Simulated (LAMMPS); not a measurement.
MD from the melt across the composition of Al (fcc) with a share x of Al sites Co; each row has its own temperature.

Method: classical MD, pair style eam/alloy, file CoAl.eam.alloy (LAMMPS). The potential was made for the crystalline compound CoAl (B2), so melts, above all those far from equal shares of Al and Co, lie outside its main domain.

| x | volume | state | enthalpy | self-diffusion coefficient of Al (not corrected for cell size) | viscosity | T (K) |
|---|---|---|---|---|---|---|
| 0.1 | 18.1393 ± 0.0010 Å³/atom | liquid | -3.2515 ± 0.0001 eV/atom | (5.9 ± 0.1) × 10^-5 cm²/s | 1.4 ± 0.1 mPa s | 970 |
| 0.25 | 16.348 ± 0.002 Å³/atom | liquid | -3.5190 ± 0.0003 eV/atom | (3.91 ± 0.07) × 10^-5 cm²/s | 2.5 ± 0.1 mPa s | 1080 |
| 0.5 | 13.855 ± 0.002 Å³/atom | liquid | -3.8528 ± 0.0004 eV/atom | (2.03 ± 0.03) × 10^-5 cm²/s | - | 1280 |
| 0.75 | 12.601 ± 0.003 Å³/atom | liquid | -3.9356 ± 0.0006 eV/atom | (2.2 ± 0.1) × 10^-5 cm²/s | - | 1480 |
| 0.9 | 12.6186 ± 0.0008 Å³/atom | liquid | -3.8224 ± 0.0003 eV/atom | (2.9 ± 0.2) × 10^-5 cm²/s | 4.4 ± 0.4 mPa s | 1600 |

Caution: a run this short can hold a crystal over, or a liquid under, the potential's own melting point, which these runs don't give. Real Al–Co alloys of these compositions are at least partly solid at these temperatures, so the rows stand for supercooled liquids, most strongly at x = 0.5.

States go by the mean squared displacement: a species diffuses where it passes 1.5 Å², still rises and gives D over 1e-6 cm²/s; a crystal has left its structure where atoms lie 0.35 Å off their sites on average or a cubic box changes its shape by 3 %, or the axial ratios of another lie 8 % off the starting cell's, which the potential's own relaxation can also do.

Errors of D are the spread over four groups of atoms in one short run; a floor of about 5 %, a picked value, is safer.

Errors shown are sampling errors alone.
